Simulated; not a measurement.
Where the default PAW files enter, the runs use the earlier of the program's two default sets.

Here is the system:

```
ZnS
1.0
    3.80796     0.00000     0.00000
   -1.90398     3.29779     0.00000
    0.00000     0.00000    18.67874
Zn S
6 6
Direct
  0.33333   0.66667   0.83326
  0.66667   0.33333   0.33326
  0.66667   0.33333   0.66686
  0.33333   0.66667   0.16686
  0.00000   0.00000   0.49994
  0.00000   0.00000   0.99994
  0.33333   0.66667   0.95812
  0.66667   0.33333   0.45812
  0.66667   0.33333   0.79171
  0.33333   0.66667   0.29171
  0.00000   0.00000   0.62511
  0.00000   0.00000   0.12511
```

Space group of this cell: P6_3mc. The cell is taken as given.

All values below come from r2SCAN (plane waves, PAW).

The current runs along the normal of the first two printed vectors; no spin-orbit coupling. Scaled by the factor s: all lengths (ions clamped). Meshes 12×12×2 and 12×12 across the current in all rows.

```tsv
s	mean pressure (GPa)	band gap (eV)
0.98	5.6	?
1.00	0.1	2.73
1.02	-4.0	2.46
```

Task: Take the slope of the band gap against ln s from the two given rows, extrapolate to s = 0.98, and say what the run there gives.

Result: Slope = (2.46 − 2.73) / ln 1.02 = -13.6 eV. The line gives 2.73 + (-13.6) × ln 0.98 = 3.01 eV. The run gives 3.02 eV, about 0.01 eV over the line.
